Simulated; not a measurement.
Given:

```xyz
2
Lattice="0.0000 2.8390 2.8390 2.8390 0.0000 2.8390 2.8390 2.8390 0.0000" Properties=species:S:1:pos:R:3 pbc="T T T"
As     4.2585     4.2585     4.2585
Al     0.0000     0.0000     0.0000
```

No spin polarisation.

Electron doping at 2.0×10^21 cm⁻³ (0.0915 per cell), with a uniform compensating background at fixed cell and a 300 K Fermi–Dirac width.

All numbers come from Kohn–Sham DFT with the r2SCAN functional, run with PAW and 500 eV plane waves, no spin-orbit coupling. Γ-centred 23×23×23 mesh, Fermi–Dirac width 0.0259 eV.

Q: Estimate the gap character.

A: Indirect, Γ → X.

Q: What Fermi level relative to the doped band's edge (positive inside the band; to 0.05 eV) does the calculation give?

A: +0.60 eV.

Q: Estimate the gap between the host's bands.

A: 1.79 eV.

Charged cell with a jellium background: band edges are those of the host's band count, energies are not comparable with the neutral cell, and many-body gap narrowing is missing. No phonon test of stability was made. The cell was made from AlAs in the zinc blende structure (space group F-43m, No. 216) by this change: electrons 2.0×10^21 cm⁻³.
